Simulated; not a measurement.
Li3OBr (antiperovskite; a metastable compound), cell Li81Br27O27, started from the crystal [in the run: it stayed crystalline; mean temperature 292 K (target 300 K); density 2.97 g/cm³], 300 K. 24 frames were taken from MD with PBE run with an electronic-structure code and computed both with PBE and with the machine-learned potential CHGNet 0.3.0 (ASE).

| Property | Value |
|---|---|
| plane-wave cutoff | 420 eV |
| k-points | Γ only |
| Fermi-Dirac width | 0.026 eV |
| spin | not polarised; no spin-orbit coupling |

Preparation at the same level, by Langevin dynamics: warm 0.06 ps, from 600 K down to 300 K; settle 0.84 ps at 300 K, volume free; hold 0.12 ps at 300 K. A crystal that survives a few picoseconds in a small periodic cell needn't be the stable phase at this temperature. Nuclei are classical, so zero-point motion is missing. On the run's last frame a denser k-mesh moved the forces by 0.003 eV/Å rms, the static pressure by -0.13 GPa and the free energy by -3 meV/atom, which is about how far such values are converged. Warnings of the run: stress scf threshold loose, symmetry auto disabled.

### Question
Estimate the errors of the potential against DFT for these frames.

### Answer

The rms force component in DFT comes out as 0.31 eV/Å and the rms force difference, CHGNet less DFT is 0.074 eV/Å. The relative force difference is 24 % and the slope of CHGNet against DFT forces is 0.82. The rms difference of relative energies is 0.6 meV/atom and the spread of DFT energies over the frames is 1.8 meV/atom. The static pressure, CHGNet less DFT is +1.37 GPa and the force difference by element is Br 0.082, Li 0.067, O 0.082 eV/Å.
Forces are off by 24 % of their rms size; a slope under 1 means that the potential is too soft. The potential was trained on another code's PBE and PBE+U relaxation paths of database crystals (MPtrj), so part of the difference is that of settings: a denser k-mesh moves the DFT forces of one frame by 0.003 eV/Å rms and its pressure by -0.13 GPa.
